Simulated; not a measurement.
Results of PBE-D3(BJ) (plane waves, PAW) for TaS₂ (P6₃/mmc, No. 194; undistorted form, which takes a superstructure on cooling).

Settings: plane-wave cutoff 500 eV, scalar-relativistic PAW data made under PBE.

Computed at the level's own relaxed cell.

### Question
Give the computed equilibrium volume per atom, lattice parameter a and c axis length.

### Answer

* **equilibrium volume per atom**: 18.45 Å³/atom
* **lattice parameter a**: 3.301 Å
* **c axis length**: 11.736 Å

Spin–orbit coupling is not included.

Static lattice: no zero-point or thermal effects.

The result took very roughly 3 core-minutes.

The program is a code for electronic structure.
